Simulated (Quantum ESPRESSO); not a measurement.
# Short convergence ladders for KNbO3 (P4mm, 5 atoms in the cell)

```
KNbO3
1.0
    4.03303     0.00000     0.00000
    0.00000     4.03303     0.00000
    0.00000     0.00000     4.13084
K Nb O
1 1 3
Direct
  0.50000   0.50000   0.51205
  0.00000   0.00000   0.01492
  0.50000   0.00000   0.97414
  0.00000   0.50000   0.97414
  0.00000   0.00000   0.47165
```

Base method: PBE, GBRV 1.5 ultrasoft (PBE) pseudopotentials (plane waves; Quantum ESPRESSO).

Base settings: ecutwfc = 40 Ry; ecutrho = 320 Ry; occupations = smearing; smearing = fd; degauss = 0.000734986 Ry; potentials = {K: k_pbe_v1.4.uspp.F.UPF, Nb: nb_pbe_v1.uspp.F.UPF, O: o_pbe_v1.2.uspp.F.UPF}; K_POINTS = automatic 2 2 2 0 0 0; conv_thr = 1e-09 Ry.

The count of work is k-points × plane waves × bands × iterations; it is no time. Core times come from one kind of shared machine, to one figure; runs under 30 s give none.

**The cutoff for other potential files**

Level: DFT, PBE, plane waves, PseudoDojo standard norm-conserving (PBE) pseudopotentials.

In this ladder: ecutrho = default; pseudopotentials = {K: K.upf, Nb: Nb.upf, O: O.upf}.

The second cell is the first with its lattice scaled by 0.98.

The mesh stays at the base's, so the ladder's end is converged at best in this setting alone.

Only quantities that move along the ladder and can be compared are tabulated; the gap is left out on so coarse a mesh.

| ecutwfc | free energy less the last step's (meV/atom) | energy of the compressed cell less the first (meV/atom) | pressure (GPa) | largest difference of a force vector from the last step's (eV/Å) | count of work / last |
|---|---|---|---|---|---|
| 38 Ry | 2430.33 | 29.32 | -84.64 | 0.311 | 0.11 |
| 47 Ry | 760.38 | 10.37 | -40.86 | 0.058 | 0.15 |
| 59 Ry | 114.54 | 16.87 | -11.58 | 0.030 | 0.20 |
| 72 Ry | 7.46 | 15.96 | -3.05 | 0.003 | 0.28 |
| 85 Ry | 0.42 | 15.88 | -2.03 | 0.003 | 0.35 |
| 102 Ry | 0.25 | 15.89 | -2.01 | 0.000 | 0.47 |
| 128 Ry | 0.14 | 15.88 | -2.01 | 0.000 | 0.65 |
| 170 Ry | 0.00 | 15.88 | -2.01 | 0.000 | 1.0 |

Coarsest ecutwfc that holds the pressure within 0.2 GPa of the last step, with all finer ones: 85 Ry, at 0.35 of the last step's count of work; the step before is off by 1.0 GPa.

Coarsest ecutwfc that holds the free energy within 1 meV/atom of the last step, with all finer ones: 85 Ry, at 0.35 of the last step's count of work; the step before is off by 7.5 meV/atom.

Coarsest ecutwfc that holds the energy of the compressed cell less the first within 2 meV/atom of the last step, with all finer ones: 59 Ry, at 0.20 of the last step's count of work; the step before is off by 5.5 meV/atom.

The energy difference between the two cells stays within 1 meV/atom of the last step's from 59 Ry on, the total only from 85 Ry on: much of the error is common to both cells and cancels.

At the lowest cutoff the pressure lies 82.6 GPa under the last step's, the usual sign of Pulay stress in an incomplete plane-wave basis.

**The density cutoff**

The second cell is the first with its lattice scaled by 0.98.

The mesh stays at the base's, so the ladder's end is converged at best in this setting alone.

Only quantities that move along the ladder and can be compared are tabulated; the gap is left out on so coarse a mesh.

| ecutrho | free energy less the last step's (meV/atom) | energy of the compressed cell less the first (meV/atom) | pressure (GPa) | largest difference of a force vector from the last step's (eV/Å) | core time / last (rough) |
|---|---|---|---|---|---|
| 80 Ry | -80.83 | 22.79 | 4.23 | 0.034 | – |
| 120 Ry | -6.92 | 18.99 | -2.45 | 0.007 | – |
| 160 Ry | -3.85 | 18.85 | -1.86 | 0.007 | – |
| 200 Ry | -0.61 | 18.50 | -2.29 | 0.003 | – |
| 240 Ry | -0.94 | 18.57 | -2.16 | 0.001 | – |
| 320 Ry | -0.17 | 18.50 | -2.25 | 0.000 | 0.5 |
| 400 Ry | 0.01 | 18.48 | -2.24 | 0.000 | 0.5 |
| 640 Ry | 0.00 | 18.48 | -2.24 | 0.000 | 1 |

Coarsest ecutrho that holds the pressure within 1 GPa of the last step, with all finer ones: 120 Ry; the step before is off by 6.5 GPa.

Coarsest ecutrho that holds the forces within 0.005 eV/Å of the last step, with all finer ones: 200 Ry; the step before is off by 0.007 eV/Å.

Coarsest ecutrho that holds the energy of the compressed cell less the first within 1 meV/atom of the last step, with all finer ones: 120 Ry; the step before is off by 4.3 meV/atom.

The energy difference between the two cells stays within 1 meV/atom of the last step's from 120 Ry on, the total only from 200 Ry on: much of the error is common to both cells and cancels.

On the base run: the starting cell comes from a database of computed structures (which also holds hypothetical and non-ambient phases and stackings), without a prior relaxation at this level. Its lattice was rescaled by up to half a per cent. One atom was moved a little off its site on purpose. In the base run, forces exceed 1 eV/Å. The mesh is very coarse (it stands for a supercell whose shortest vector is 8 Å): a converged loop gives no converged values here.
